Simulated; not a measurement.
Consider TiN in the rock salt structure (space group Fm-3m, No. 225; a = 4.248 Å; relaxed with 0.1 eV smearing). Axes: x, y, z lie along the cube axes.

(Cell as relaxed with PBE.)

Levels (PAW): PBE (420 eV, no spin-orbit coupling); PBEsol (420 eV, scalar-relativistic without spin-orbit coupling).

Each level relaxes its own structure.

| base | PBE | PBEsol |
|---|---|---|
| volume per atom | 9.58 Å³ | 9.29 Å³ |
| lattice parameter a | 4.248 Å | 4.205 Å |
| band gap | zero | zero |

The change: uniaxial strain ε_zz = −1.19 %, all other strain components held at zero; the atoms relax in the strained cell.

```json
[
 {"quantity": "shortest interatomic distance", "PBE": "2.099 Å", "PBEsol": "(withheld)"},
 {"quantity": "stress (xx, yy, zz, yz, xz, xy; compression positive)", "PBE": "(1.5, 1.5, 7.4, 0.0, 0.0, 0.0) GPa", "PBEsol": "(withheld)"},
 {"quantity": "energy relative to the base (free energy F)", "PBE": "+2.6 meV/atom", "PBEsol": "(withheld)"}
]
```

Task: What does PBEsol give?

Result: 
- shortest interatomic distance, PBEsol: 2.077 Å
- stress (xx, yy, zz, yz, xz, xy; compression positive), PBEsol: (1.6, 1.6, 8.2, 0.0, 0.0, 0.0) GPa
- energy relative to the base (free energy F), PBEsol: +2.8 meV/atom

PBE's shortest interatomic distance lies 0.0213 Å above PBEsol's (1.0 %). Neither level is exact; PBEsol is the comparison here, not a measurement.

Stability against distortions was not tested. The base started in Pnma and relaxed to Fm-3m at this level. All final runs are without spin polarisation. An odd electron count without spin: TiN.
